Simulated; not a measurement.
Starting structure for NH2 on the 1x1 (0001) surface of hexagonal WC (cut with top plane W), one in a 2x1 cell, started at the site 'top W'.

Host crystal: hexagonal WC, a metal or without a clear band gap (PBE).

```
CELL_PARAMETERS angstrom
      5.84411     0.00000     0.00000
     -1.46103     2.53057     0.00000
      0.00000     0.00000    28.00000
ATOMIC_POSITIONS crystal
  W  0.00000 0.00000 0.34912
  W  0.50000 0.00000 0.34912
  C  0.33333 0.33333 0.39763
  C  0.83333 0.33333 0.39763
  W  0.00000 0.00000 0.44911
  W  0.50000 0.00000 0.44911
  C  0.33333 0.33333 0.50000
  C  0.83333 0.33333 0.50000
  W  0.00000 0.00000 0.55089
  W  0.50000 0.00000 0.55089
  C  0.33333 0.33333 0.60237
  C  0.83333 0.33333 0.60237
  W  0.00000 0.00000 0.65088
  W  0.50000 0.00000 0.65088
  N  0.50000 0.00000 0.73517
  H  0.64031 0.00000 0.75588
  H  0.35969 0.00000 0.75588
```

All values below come from PBE (plane waves to 420 eV, PAW).

Set-up: 17 atoms, 8.4 Å thick at the start under the adsorbate (thin: gaps and levels are the slab's own); mesh 6x12x1; 0.1 eV smearing; dipole correction on; 6 atoms held, the rest relaxed; no symmetry held; spin-polarised, no spin-orbit, no U, no dispersion correction. Held atoms (counted from 1): 1, 2, 3, 4, 5, 6.

Which atoms move most when this structure relaxes, how far, and what energy is gained?

the energy falls by 1.34 eV. The run ends with a moment of 0.0 μB a cell. At the end it is bonded to 2 W. In PBE it is, or lies within 0.03 eV of, the lowest of the starts that converged. Moves over a fifth of the largest (Å, atoms counted from 1):

| atom | Δx | Δy | Δz |
|---|---|---|---|
| H16 | -0.82 | -1.64 | -0.65 |
| N15 | -0.74 | -1.27 | -0.67 |
| H17 | -0.68 | -0.95 | -0.65 |

Path of the relaxation:

```tsv
step	E − E_final (eV)	largest force component (eV/Å)
1	1.342	3.471
5	0.613	0.639
8	0.602	0.043
11	0.597	0.167
14	0.508	0.354
17	0.140	0.590
20	0.002	0.270
23	0.000	0.025
```
